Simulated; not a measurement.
GaN under load (space group P6_3mc), r2SCAN with spin-orbit coupling, rigid bands. Condition of this run: biaxial stress in the c plane of -16 GPa (compression positive) (the target of the relaxation). Band gap 1.75 eV, N_c = 1.66e18 cm⁻³ and N_v = 2.20e19 cm⁻³ at 300 K, conductivity masses along z (a = (3.33, 0.00, 0.00) Å; b = (-1.66, 2.88, 0.00) Å; c = (0.00, 0.00, 5.07) Å) of 0.165 mₑ (electrons) and 0.282 mₑ (holes). Take k_BT = 0.02585 eV.

Problem. A film of it is 3 nm thick, with its normal along the direction named. Estimate the confinement energies in an infinite well.

Solution. ħ²π²/(2m t²) = 0.376 eV·nm²/(m/mₑ × t²) gives 253 meV for electrons and 148 meV for holes, so the gap would widen to about 2.15 eV. Finite barriers and nonparabolic bands lower this, and with several valleys or bands the heaviest mass along the normal sets the lowest level, not this average.

Problem. What thermal injection velocity √(2k_BT/πm) limits a ballistic channel along the direction named?

Solution. 1.32e7 cm/s for electrons and 1.01e7 cm/s for holes, a ratio of √(m_h/m_e) = 1.31, for dilute carriers.

Problem. What built-in voltage has an abrupt junction with N_A = 1e17 and N_D = 1e17 cm⁻³, all dopants ionised?

Solution. V_bi = E_g/e − (k_BT/e) ln(N_c N_v/(N_A N_D)) = 1.75 − 0.02585 × 8.20 = 1.54 V, for the computed gap.

Rigid bands with the computed gap; masses take one relaxation time for all states. Geometry: cell and atoms relaxed with PBEsol.
